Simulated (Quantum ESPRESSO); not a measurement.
## Several settings converged on Ba (Im-3m, 1 atom in the cell)

```
CELL_PARAMETERS angstrom
      2.49745     2.49745     2.49745
     -2.49745     2.49745     2.49745
     -2.49745    -2.49745     2.49745
ATOMIC_POSITIONS crystal
  Ba 0.00000 0.00000 0.00000
```

Base method: PBE, SSSP 1.1.2 efficiency (PBE) pseudopotentials (plane waves; Quantum ESPRESSO).

Base settings: ecutwfc = 45 Ry; ecutrho = 360 Ry; occupations = smearing; smearing = gaussian; degauss = 0.0073499 Ry; potentials = {Ba: Ba.pbe-spn-kjpaw_psl.1.0.0.UPF}; K_POINTS = automatic 8 8 8 0 0 0; conv_thr = 1e-10 Ry; mixing_beta = 0.3.

The count of work is k-points × plane waves × bands × iterations; it is no time. Core times come from one kind of shared machine, to one figure; runs under 30 s give none.

**The width of Fermi-Dirac smearing**

In this ladder: smearing = fermi-dirac; K_POINTS = automatic 13 13 13 0 0 0.

Narrow widths need finer meshes than wide ones, so the last steps can hold mesh noise.

Only quantities that move along the ladder and can be compared are tabulated; pressure and forces are left out, as mesh noise rules them at narrow widths.

```tsv
degauss	free energy less the last step's (meV/atom)	energy extrapolated to zero width less the last step's (meV/atom)
0.073499 Ry	-2256.75	-411.80
0.036749 Ry	-657.84	-27.31
0.02205 Ry	-229.03	17.37
0.0147 Ry	-90.57	11.24
0.0073499 Ry	-16.02	0.67
0.0036749 Ry	0.00	0.00
```

Widest degauss that holds the energy extrapolated to zero width within 2 meV/atom of the last step, with all finer ones: 0.0073499 Ry; the step before is off by 11 meV/atom.

Widest degauss that holds the free energy within 5 meV/atom: not settled: the last two steps still differ by 16 meV/atom, over half the tolerance, so the ladder does not show it.

The extrapolation to zero width removes most of the smearing's effect on the energy.

**The width of Methfessel-Paxton smearing**

In this ladder: smearing = methfessel-paxton; K_POINTS = automatic 13 13 13 0 0 0.

Narrow widths need finer meshes than wide ones, so the last steps can hold mesh noise.

Only quantities that move along the ladder and can be compared are tabulated; pressure and forces are left out, as mesh noise rules them at narrow widths.

```tsv
degauss	free energy less the last step's (meV/atom)
0.073499 Ry	28.97
0.036749 Ry	11.82
0.02205 Ry	0.78
0.0147 Ry	-0.54
0.0073499 Ry	-0.40
0.0036749 Ry	0.00
```

Widest degauss that holds the free energy within 2 meV/atom of the last step, with all finer ones: 0.02205 Ry; the step before is off by 12 meV/atom.

**The mesh under tetrahedron occupations**

In this ladder: occupations = tetrahedra_opt; smearing = default; degauss = default.

Only quantities that move along the ladder and can be compared are tabulated.

| K_POINTS | free energy less the last step's (meV/atom) | pressure (GPa) | count of work / last | core time / last (rough) |
|---|---|---|---|---|
| automatic 4 4 4 0 0 0 | 30.48 | 0.46 | 0.058 | – |
| automatic 5 5 5 0 0 0 | 19.51 | 0.32 | 0.035 | – |
| automatic 6 6 6 0 0 0 | 20.31 | 0.33 | 0.075 | – |
| automatic 7 7 7 0 0 0 | 9.28 | 0.19 | 0.086 | – |
| automatic 9 9 9 0 0 0 | 5.88 | 0.19 | 0.085 | – |
| automatic 11 11 11 0 0 0 | 3.05 | 0.18 | 0.17 | – |
| automatic 14 14 14 0 0 0 | 1.26 | 0.17 | 0.32 | 0.4 |
| automatic 17 17 17 0 0 0 | 0.52 | 0.16 | 0.76 | 0.7 |
| automatic 22 22 22 0 0 0 | 0.00 | 0.16 | 1.0 | 1 |

Coarsest K_POINTS that holds the pressure within 0.1 GPa of the last step, with all finer ones: automatic 7 7 7 0 0 0, at 0.086 of the last step's count of work; the step before is off by 0.17 GPa.

Coarsest K_POINTS that holds the free energy within 5 meV/atom of the last step, with all finer ones: automatic 11 11 11 0 0 0, at 0.17 of the last step's count of work; the step before is off by 5.9 meV/atom.

Two neighbours can agree and both be off: automatic 5 5 5 0 0 0 and automatic 6 6 6 0 0 0 differ by 0.80 meV/atom in the free energy, yet lie about 20 meV/atom from the last step.

On the base run: the starting cell has typed, rounded lattice constants, without a prior relaxation at this level. Its lattice was rescaled by up to half a per cent.

Left out of this page: 4 runs of the series outside the window shown, repeating another row's setting, or not comparable.
